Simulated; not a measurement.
## Alloy series in AlAs

Base system: AlAs in the wurtzite structure (space group P6_3mc, No. 186; a model cell, its experimental status unchecked).

```
AlAs
1.0
    4.00332     0.00000     0.00000
   -2.00166     3.46698     0.00000
    0.00000     0.00000     6.58051
Al As
2 2
Direct
  0.66667   0.33333   0.99985
  0.33333   0.66667   0.49985
  0.66667   0.33333   0.62535
  0.33333   0.66667   0.12535
```

The other end (x = 1) is AlN in the wurtzite structure (space group P6_3mc, No. 186): 10.46 Å³/atom, gap 4.10 eV.

N replaces a fraction x of As; each row is one arrangement (x, atoms in the cell, starting space group or random), fully relaxed.

The values are results of PBEsol (PAW, no spin-orbit coupling), earlier PAW set, not measurements.

Notes on the quantities. deviation of the volume from the linear: Vegard-type) interpolation; mixing energy: to 0.01 eV only: unlike meshes or grids.

```tsv
variant	deviation of the volume from the linear	mixing energy	shortest interatomic distance	density
base	–	–	2.454 Å	3.71 g/cm³
x(N) = 0.25, 8 atoms, Pm	-3.8 %	+0.22 eV/atom	1.919 Å	3.79 g/cm³
x(N) = 0.5, 4 atoms, P3m1	-4.6 %	+0.43 eV/atom	1.894 Å	3.74 g/cm³
x(N) = 0.5, 8 atoms, Cm	-6.7 %	+0.36 eV/atom	1.892 Å	3.82 g/cm³
x(N) = 0.75, 8 atoms, P3m1	[?]	[?]	[?]	3.65 g/cm³
```

Task: Complete the table.

Result: 
- x(N) = 0.75, 8 atoms, P3m1, deviation of the volume from the linear: -5.7 %
- x(N) = 0.75, 8 atoms, P3m1, mixing energy: +0.30 eV/atom
- x(N) = 0.75, 8 atoms, P3m1, shortest interatomic distance: 1.902 Å

These are small ordered cells, not random alloys; other orderings at the same x differ. Whether these cells are dynamically stable was not tested. All final runs are without spin polarisation. This is not the structure that AlAs has at room temperature and ambient pressure. A zero or small gap of Al4As3N and Al2AsN can be the functional's error rather than a property of the material.
